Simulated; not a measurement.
The work function (top / bottom face where they differ) in a series of structures.

Cell A: a stack of composition Cu2BN built on Cu (fcc, Fm-3m) (111), with 2 atoms on that crystal's sites, 4 atoms, hexagonal cell of 2.52 Å (5.5 Å²), symmetry P3m1, 5.3 Å thick under 16 Å of vacuum, in-plane vectors held at the crystal's, which may strain the added film; planes from bottom to top: Cu × 2 | BN; spin state with PBE: run without spin, k-point mesh 21×21×1.
```
Cu2BN
1.0
    2.51975     0.00000     0.00000
    1.25988     2.18217     0.00000
    0.00000     0.00000    21.11318
Cu B N
2 1 1
Direct
  0.33333   0.33333   0.37391
  0.00000   0.00000   0.47247
  0.00000   0.00000   0.62531
  0.33333   0.33333   0.62576
```

Cell B: a stack of composition Cu4BN built on Cu (fcc, Fm-3m) (111), with 4 atoms on that crystal's sites, 6 atoms, hexagonal cell of 2.52 Å (5.5 Å²), symmetry P3m1, 9.4 Å thick under 16 Å of vacuum, in-plane vectors held at the crystal's, which may strain the added film; planes from bottom to top: Cu × 4 | BN; spin state with PBE: run without spin, k-point mesh 21×21×1.
```xyz
6
Lattice="2.5198 0.0000 0.0000 1.2599 2.1822 0.0000 0.0000 0.0000 25.2279" Properties=species:S:1:pos:R:3 pbc="T T T"
Cu     0.0000     0.0000     7.9237
Cu     2.5198     1.4548     9.9962
Cu     1.2599     0.7274    12.0536
Cu     0.0000     0.0000    14.1216
B      0.0000     0.0000    17.3479
N      1.2599     0.7274    17.3570
```

Computed with an electronic-structure code (plane waves, PAW), the program's default PAW set, cutoff 420 eV, 500 eV for r2SCAN. The structures are at rest with PBE+D3(BJ), within the held lattices; other levels are single points on them. Neutral cells; Fermi-Dirac smearing of at most 0.10 eV in the solids, energies taken to zero width. The lattices are those relaxed with PBE+D3(BJ) or held as stated, so at other levels the solids can be strained, which adds to the spread. No structure search was made; lower ones may exist. The d electrons get no Hubbard U. No correction for cell size. A dispersion term ran beside these levels; it doesn't touch the electrons. Vacuum level less Fermi level; the slabs are metallic.

What does PBE give for the work function (top / bottom face where they differ) of each cell (eV)?


```csv
cell,PBE
A,4.06 / 4.80
B,4.06 / 4.85
```

With PBE the top face's value rounds to the same 4.06 eV in both cells.

Does the picture change with the functional?


```tsv
system	r2SCAN
A	4.04 / 4.85
B	4.03 / 4.88
```

With r2SCAN the top face's value differs by no more than 0.01 eV between the cells.

The program is a first-principles code.
